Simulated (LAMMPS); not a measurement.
MD of Mo (bcc) at zero pressure, 1024 atoms, as a liquid; each row is its own run.

All values are model results, not measurements: classical MD, pair style meam, file library.meam (library.meam-Mo); code LAMMPS.

| T (K) | viscosity (mPa s) |
|---|---|
| 2610 | 12.5 |
| 3190 | 4.82 |
| 3620 | 5.06 |
| 4050 | 3.23 |

**Question.** Fit an Arrhenius law, ln y = a + b / x, to these rows (x is the first column, y the second) and predict the run at x = 2900.

**Answer.** Least squares gives a = -1.1078 and b = 9283. The slope times kB gives an activation energy of 0.80 eV. At x = 2900 the fit predicts 8.11 mPa s. The run itself gave 7.2 ± 0.7 mPa s, so the fit is 12 % high.

Caution (1 of the 5 runs): this liquid lies under the measured melting point of 2896 K, so it is undercooled or the potential melts low.

Caution: the potential MEAM library.meam-Mo is a first-neighbour MEAM set with a 4 Å cutoff, used here without a parameter file and away from the static properties it was fitted to.
